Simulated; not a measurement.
## Unnamed-code run on MgSb (R-3m, 2 atoms in the cell): self-consistent single point

Method: LDA (PW92), PAW files made with PBE (plane waves; the unnamed code).

Input as run:

Unnamed-code input:
```yaml
# MgSb
crystal:
  lattice:
    - [1.919540, 1.108247, 4.018313]
    - [-1.919540, 1.108247, 4.018313]
    - [0.000000, -2.216494, 4.018313]
  atoms:
    - { symbol: Mg, position: [0.000000, 0.000000, 0.000000] }
    - { symbol: Sb, position: [0.500000, 0.500000, 0.500000] }
kpoints:
  mp_grid: { grid: [12, 12, 12] }
hamiltonian:
  xc: lda
  pseudopotentials: { paw: { folder: ./paw }, kind: paw }
scf:
  occupations: { method: gaussian, width: 0.01 Ry }
output:
  forces: true
  eigenvalues: true
  stress: true
```

The program printed (abridged):

```
WARN basis.ecutwfc = 420 eV, the default
WARN dft: RAYON_NUM_THREADS=1 ignored (pool sized by the plan → 1); use --threads N
Pseudopotentials: kind: paw
Pseudopotential: Mg, paw, valence charge 10
Pseudopotential: Sb, paw, valence charge 15
Crystal: 2 atoms, lattice volume = 51.290 Å³
Basis set: ecut = 420 eV, 985 PW (Γ)
Bands: 17, of which v1, the nominal top of the filled ones, is band 13 counted from 1 (12 counted from 0)
Symmetry: 12 space group operations
Space group: R-3m (ITA 166), of the structure as read, at distance tolerance 3.7e-5 Å
k-points: 189 of 1728
PAW frozen core: Mg, regenerated for the run's functional, and the local potential with it
PAW frozen core: Sb, regenerated for the run's functional, and the local potential with it
Initial density: superposition of atomic densities (chi_scale 0.1, normalization cell, long waves kept (reshape's long-wave potential 0.00 eV rms))
Initial wavefunctions: pseudopotential atomic-orbital guess
Eigensolver: davidson
Functional: x = slater, c = lda
SCF iter   1: F=—  HF=-8237.977327 eV  |F-HF|=—  |Δ(HF+E_count)|=         —  Δρ=2.48e-2  dr2=2.56e-1  ethr=3.10e-3  ⟨swp⟩=5.9  Hψ=18155  notcnv=0
all-band conjugate gradients solve this SCF's bands
preconditioner: auto → Kerker (q_TF=auto, 2.420 Å⁻¹)
SCF iter   2: F=—  HF=-8237.912069 eV  |F-HF|=—  |Δ(HF+E_count)|=   6.53e-2  Δρ=1.32e-2  dr2=7.00e-2  ethr=1.03e-3  ⟨swp⟩=3.0  Hψ=7481  notcnv=0  defer=61
SCF iter   3: F=—  HF=-8237.906083 eV  |F-HF|=—  |Δ(HF+E_count)|=   5.99e-3  Δρ=3.29e-3  dr2=4.29e-3  ethr=2.80e-4  ⟨swp⟩=3.0  Hψ=5879  notcnv=0  defer=61
SCF iter   4: F=—  HF=-8237.906420 eV  |F-HF|=—  |Δ(HF+E_count)|=   3.38e-4  Δρ=5.71e-4  dr2=2.53e-4  ethr=1.72e-5  ⟨swp⟩=2.9  Hψ=5577  notcnv=0  defer=61
SCF iter   5: F=—  HF=-8237.906404 eV  |F-HF|=—  |Δ(HF+E_count)|=   1.65e-5  Δρ=1.60e-4  dr2=2.04e-5  ethr=1.01e-6  ⟨swp⟩=2.2  Hψ=3976  notcnv=0  defer=61
SCF iter   6: F=—  HF=-8237.906395 eV  |F-HF|=—  |Δ(HF+E_count)|=   8.42e-6  Δρ=5.59e-5  dr2=2.30e-6  ethr=8.18e-8  ⟨swp⟩=2.0  Hψ=5512  notcnv=0  defer=61
SCF iter   7: F=—  HF=-8237.906395 eV  |F-HF|=—  |Δ(HF+E_count)|=   2.77e-7  Δρ=1.25e-5  dr2=1.55e-7  ethr=9.19e-9  ⟨swp⟩=2.0  Hψ=3591  notcnv=0  defer=61
SCF iter   8: F=-8237.906395 eV  HF=-8237.906395 eV  |F-HF|=1.73e-9  |Δ(HF+E_count)|=   4.81e-8  Δρ=3.06e-6  dr2=5.88e-9  ethr=4.00e-10  ⟨swp⟩=7.1  Hψ=12773  notcnv=0
SCF 1 converged in 8 iterations: F = -8237.906395 eV  dr2 = 5.88e-9
SCF converged after 8 iterations
Free energy (F): -8237.906395 eV
Harris-Foulkes:  -8237.906395 eV  (|F-HF|=1.73e-9)
Internal energy: -8237.896412 eV  (E = F + TS)
E sigma→0 (E₀):  -8237.901403 eV
Entropy (-TS):   -0.009983 eV (-4.992 meV/atom)
Fermi energy:    8.041846 eV
--- Per-component energies (eV) ---
  E_band       = -522.829379
  E_kinetic    = 234.614939
  E_local      = -3257.557606  (includes V_loc(G=0)·N_el)
  E_nonlocal   = 590.347858
  E_hartree    = 1221.074357
  E_xc         = -124.556122
  E_vxc        = -125.074173  (∫ρ·V_xc dr)
  E_paw        = -4676.793357  (= ΣΔE_a)
  E_vpaw       = -407.309687  (= ΣTr[D̂ρ^β])
  E_aug_tail   = 0.000009  (compensation charges beyond the density's cutoff)
  E_ewald      = -2225.735780
  E_core_change = 0.709290  (= ΣΔE_core)
  E_smearing   = -0.009983  (= −TS)
  E_closure    = -0.000000  (closes the sum)
  Σ components = -8237.906395   (vs F -8237.906395, Δ=0.00e0)
--- Forces (eV/Å), atoms counted from 1 ---
  atom   1  Mg     0.00000000     0.00000000     0.00000000
  atom   2  Sb     0.00000000     0.00000000     0.00000000
  max |Σ_I F_I| component: 1.68e-29 eV/Å
--- Stress (GPa, compression-positive) ---
       -2.941628       0.000000      -0.000000
        0.000000      -2.941628      -0.000000
       -0.000000      -0.000000      -3.568623
  P = ⅓ Tr σ = -3.1506 GPa (-31.506 kbar)
  The stress holds the Pulay correction. Without it, at fixed plane waves, as pw.x and ABINIT print it: P = -3.1645 GPa
--- Band table (eV; the first three rows and the last of 189) ---
  k-point 0: bands = ["-67.5880", "-35.0204", "-35.0204", "-34.9986", "-20.3986", "-20.3986", "-20.3456", "-20.3456", "-20.3237", "-2.7279", "6.7330", "9.0788", "9.9738", "9.9738", "14.0460", "15.1725", "15.1725"]
  k-point 1: bands = ["-67.5880", "-35.0206", "-35.0205", "-34.9986", "-20.3987", "-20.3975", "-20.3460", "-20.3457", "-20.3230", "-2.6420", "6.6977", "8.8596", "9.6920", "9.8418", "14.3696", "14.6590", "15.2006"]
  k-point 2: bands = ["-67.5880", "-35.0211", "-35.0206", "-34.9986", "-20.3988", "-20.3943", "-20.3470", "-20.3459", "-20.3211", "-2.3890", "6.5557", "7.7709", "9.5257", "9.9317", "13.5129", "13.9811", "14.4655"]
  k-point 188: bands = ["-67.5880", "-35.0205", "-35.0205", "-34.9990", "-20.3987", "-20.3987", "-20.3441", "-20.3441", "-20.3216", "-1.8359", "2.4390", "9.6340", "9.6340", "13.3543", "13.9532", "13.9532", "15.4063"]
```

The run converged in 8 iterations.

The starting cell comes from a database of computed structures (which also holds hypothetical and non-ambient phases and stackings), without a prior relaxation at this level. Spin-orbit coupling is off. With a pressure of about -3 GPa the cell is away from its equilibrium volume at this level. The unnamed code's pressure includes its estimate of the finite-basis (Pulay) stress.
